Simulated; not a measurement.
The structure below was relaxed with DFT with PBE-D3(BJ), PAW potentials and a 420 eV plane-wave cutoff, no SOC, at P = −2 GPa.

```xyz
8
Lattice="11.2093 0.0000 0.0000 0.0000 3.8848 0.0000 0.0000 0.0000 4.5427" Properties=species:S:1:pos:R:3 pbc="T T T"
Ge     1.4226     0.9712     0.5494
Ge     4.1820     2.9136     2.8207
Ge     9.7867     2.9136     3.9933
Ge     7.0272     0.9712     1.7219
Se     9.5564     0.9712     2.2691
Se     7.2575     2.9136     4.5404
Se     1.6529     2.9136     2.2736
Se     3.9518     0.9712     0.0023
```

### Question
Find the space group and the Wyckoff positions.

### Answer
Space group Pnma (No. 62); a = 11.2093 Å, b = 3.8848 Å, c = 4.5427 Å, α = 90.00°, β = 90.00°, γ = 90.00°

| atom | site | symmetry | x | y | z |
|---|---|---|---|---|---|
| Ge | 4c | .m. | 0.1269 | 0.2500 | 0.1209 |
| Se | 4c | .m. | 0.3525 | 0.2500 | 0.0005 |

### Question
Describe the coordination.

### Answer
The crystal has 8 atoms in its conventional cell. Lattice parameters: a = 11.209 Å, b = 3.885 Å, c = 4.543 Å, α = β = γ = 90.00°. Ge is surrounded by 3 Se at 2.588–2.607 Å (trigonal pyramidal). Se is surrounded by 3 Ge at 2.588–2.607 Å (trigonal pyramidal). (Neighbours: up to the widest gap in distance over summed covalent radii, below 1.35, at either atom.)

Each relaxation kept the symmetry of its starting cell; stability was not tested.
